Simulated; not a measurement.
Ce, pressure series

Start from Ce in the fcc (Cu type) structure (space group Fm-3m, No. 225).

Ce has the cubic space group Fm-3m (No. 225), the fcc (Cu type) structure, Pearson symbol cF4. Conventional cell: a = 4.7316 Å, b = 4.7316 Å, c = 4.7316 Å, α = 90.00°, β = 90.00°, γ = 90.00°. Ce on 4a is coordinated by 12 Ce at 3.346 Å (cuboctahedral). (Neighbours: up to the widest gap in distance over summed covalent radii, below 1.35, at either atom.)
(The calculation used a cell of 1 atom; values per cell refer to that cell.)

Cell and atoms are relaxed at each pressure.

All numbers come from PBE, no spin-orbit coupling, earlier PAW set.

Notes on the quantities. enthalpy: H = E + PV relative to the base's energy.

| variant | density | enthalpy |
|---|---|---|
| base | 8.79 g/cm³ | – |
| pressure −2 GPa | 8.29 g/cm³ | -0.34 eV/atom |
| pressure −1 GPa | 8.55 g/cm³ | -0.17 eV/atom |
| pressure 0.3 GPa | 8.85 g/cm³ | +0.05 eV/atom |
| pressure 0.7 GPa | 8.94 g/cm³ | +0.11 eV/atom |
| pressure 1.5 GPa | 9.11 g/cm³ | +0.24 eV/atom |
| pressure 3 GPa | 9.39 g/cm³ | +0.48 eV/atom |
| pressure 5 GPa | 9.74 g/cm³ | +0.78 eV/atom |
| pressure 7.5 GPa | 10.12 g/cm³ | +1.15 eV/atom |
| pressure 10 GPa | 10.47 g/cm³ | +1.50 eV/atom |

Open 4f shells without U are poorly described, and the f state was not checked. Load acts through the strain it causes; cell and atoms are relaxed under it. Stability against distortions was not tested. Competing high-pressure phases were not computed. Starting moments died away, wholly or in part, for the base; another magnetic solution may exist. All final runs are without spin polarisation. They describe the dense, collapsed α-like state of fcc Ce, not the larger-volume γ phase with local 4f moments that is found at room conditions, so the γ–α volume collapse under pressure is missing from this series.
